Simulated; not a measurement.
The reference is Ti in the hcp (Mg type) structure (space group P6_3/mmc, No. 194; relaxed with 0.1 eV smearing).

```
CELL_PARAMETERS angstrom
      2.93978     0.00000     0.00000
     -1.46989     2.54592     0.00000
      0.00000     0.00000     4.65400
ATOMIC_POSITIONS crystal
  Ti 0.66667 0.33333 0.75000
  Ti 0.33333 0.66667 0.25000
```

Cartesian axes are those of the cell as printed.

Method: PBE, PAW, cutoff 420 eV, no SOC.

Base values:

The shortest interatomic distance is 288.0 pm and the pressure comes out as 0.0 GPa.

Perturbation: tensor shear ε_xz = +2.00 % (engineering shear γ = 0.0400), atoms relaxed at fixed cell.

**Question.** What happens to the energy relative to the base, shortest interatomic distance and pressure?

**Answer.** The energy grows by 3.4 meV/atom; the shortest interatomic distance drops by 4.7 pm to 283.3 pm; the pressure (mean of the normal stresses, compression positive) is still 0.0 GPa.

The cells carry an imposed strain or load. Whether these cells are dynamically stable was not tested. The final runs are not spin-polarised.
